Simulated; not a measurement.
The reference is ZnCu in the CsCl type structure (space group Pm-3m, No. 221; a = 2.964 Å). Axes: x, y, z lie along the cube axes.

(Cell as relaxed with PBE.)

Levels (PAW): PBE (420 eV, spin-orbit coupling left out); r2SCAN (500 eV, no spin-orbit coupling).

Each level relaxes its own structure.

```csv
base,PBE,r2SCAN
volume per atom,13.02 Å³,12.43 Å³
lattice parameter a,2.964 Å,2.919 Å
band gap,zero,zero
```

It is then changed as follows: a free-standing slab of 5 layers (10 atoms, 2 a layer) is cut normal to [110], with 15 Å of vacuum and the in-plane cell held at bulk.

```csv
quantity,PBE,r2SCAN
shortest interatomic distance,2.527 Å,(withheld)
excess energy per area of both faces (slab less bulk energy over the cell's area: twice a surface energy) (uncertain by up to 0.1 J/m²),2.2 J/m²,(withheld)
```

Task: What does r2SCAN give?

Result: 
- shortest interatomic distance, r2SCAN: 2.481 Å
- excess energy per area of both faces (slab less bulk energy over the cell's area: twice a surface energy) (uncertain by up to 0.1 J/m²), r2SCAN: 2.7 J/m²

PBE's shortest interatomic distance lies 0.046 Å above r2SCAN's (1.9 %); PBE's excess energy per area of both faces lies 0.5 J/m² below r2SCAN's. Neither level is exact; r2SCAN is the comparison here, not a measurement.

Slab and bulk use different k-meshes, which limits the precision of the excess energy. Whether these cells are dynamically stable was not tested. The final runs are not spin-polarised.
